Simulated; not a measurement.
## What biaxial strain +4.10 %, plane normal [111], relaxed out of plane does to BP

The parent structure is BP in the zinc blende structure (space group F-43m, No. 216; a = 4.548 Å). Axes: x, y, z lie along the cube axes.

One thing is altered: biaxial strain +4.10 %, plane normal [111], relaxed out of plane (Cartesian); in-plane vectors clamped, the third vector and the atoms free.

The values are results of plane-wave PAW DFT at the PBE level (unnamed code 420 eV), spin-orbit coupling left out, earlier PAW set, not measurements. k-mesh 12×12×12 (Γ-centred); smearing 0.05 eV (Fermi–Dirac).

```csv
quantity,base,changed,shift
space group,F-43m (No. 216),R3m (No. 160),–
shortest interatomic distance,196.9 pm,197.2 pm,+0.3 pm
energy relative to the base (free energy F),0 meV/atom,+49 meV/atom,+49 meV/atom
"pressure (mean of the normal stresses, compression positive)",0.0 kbar,-100.5 kbar,-100.5 kbar
band gap,1.25 eV,1.10 eV,-0.15 eV
gap character,–,"indirect, Γ → F–Γ (11 % along)",–
smallest direct gap,3.39 eV,2.89 eV,-0.50 eV
"valence-band top at Γ (three highest levels, from the VBM)","0.00, 0.00, 0.00 eV","0.00, -0.24, -0.24 eV",–
out-of-plane strain,–,-0.70 %,–
ratio −ε⊥/ε∥,–,0.17,–
mean in-plane stress (compression positive),–,-15.1 GPa,–
```

Final structure (turned so that z lies along the plane normal):

```
CELL_PARAMETERS angstrom
      3.34798     0.00000     0.00000
      1.67399     2.89944     0.00000
      1.67399    -0.96648     2.60745
ATOMIC_POSITIONS crystal
  P  0.50216 0.74892 0.24676
  B  0.99784 0.00108 0.00324
```

Gaps are Kohn–Sham eigenvalue differences; semilocal functionals usually give less than the measured gap. Whether these cells are dynamically stable was not tested. k-point labels follow each cell's own Brillouin zone.
